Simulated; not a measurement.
Here is the system:

End structure of OH on the 1x1 (111) surface of fcc Pt, one in a 2x2 cell, started at the site 'hollow Pt-Pt-Pt over Pt at depth 4.6 Å':

```xyz
18
Lattice="5.6144 0.0000 0.0000 -2.8072 4.8622 0.0000 0.0000 0.0000 26.0000" Properties=species:S:1:pos:R:3 pbc="T T T"
Pt     0.0000     1.6207     9.5649
Pt    -1.4036     4.0519     9.5649
Pt     2.8072     1.6207     9.5649
Pt     1.4036     4.0519     9.5649
Pt     1.4036     0.8104    11.8668
Pt     0.0000     3.2415    11.8668
Pt     4.2108     0.8104    11.8668
Pt     2.8072     3.2415    11.8668
Pt     0.0604    -0.0235    14.1065
Pt    -1.3912     2.4237    14.2608
Pt     2.8654    -0.0336    14.1305
Pt     1.4538     2.3903    14.1066
Pt     0.2152     1.4958    16.3975
Pt    -1.1548     3.8944    16.5307
Pt     3.0672     1.4838    16.5322
Pt     1.6657     3.9003    16.3798
O      2.2479     0.3215    18.1721
H      3.0266    -0.1274    18.5617
```

Set-up: 18 atoms, 6.9 Å thick at the start under the adsorbate (thin: gaps and levels are the slab's own); mesh 6x6x1; 0.1 eV smearing; dipole correction on; 8 atoms held, the rest relaxed; no symmetry held; no spin, no spin-orbit, no U, no dispersion correction. At the end it is bonded to 2 Pt. In PBE it is, or lies within 0.03 eV of, the lowest of the starts that converged.

A negative adsorption energy means that the adsorbate is more stable on the surface than in its reference.

Task: What is the computed change of the work function (PBE run with an electronic-structure code)?

Result: -0.60 eV

Task: What is the computed adsorption energy against H2O(g) − ½ H2(g) (PBE)?

Result: 0.95 eV

Task: Predict the work function of the top face from PBE.

Result: 5.08 eV

Task: Give the change of the step from the bottom to the top vacuum level, against the clean slab at the level PBE.

Result: -0.61 eV
